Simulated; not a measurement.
We consider A15 Cr3Si, described by HSE06 (PAW).

Numerical settings: plane-wave cutoff 460 eV, 6×6×6 k mesh, Fermi–Dirac smearing 0.05 eV, no spin polarisation, scalar-relativistic PAW data made under PBE.

Results at a series of volumes:

| V (Å³/atom) | E − E_lowest (meV/atom) |
|---|---|
| 10.403 | 31.68 |
| 10.677 | 8.69 |
| 10.951 | 0.00 |
| 11.260 | 5.22 |
| 11.498 | 18.76 |

### Question
What bulk modulus B0 and pressure derivative B′ does a third-order Birch–Murnaghan fit give?

### Answer
V0 = 10.998 Å³/atom, B0 = 288 GPa, B′ = 4.2 (fit to the energies at full precision).

Note: the run has no spin polarisation, so it can have missed a magnetic state.

The computed numbers hold no vibrational or temperature effects.

The result took very roughly 29 core-minutes.
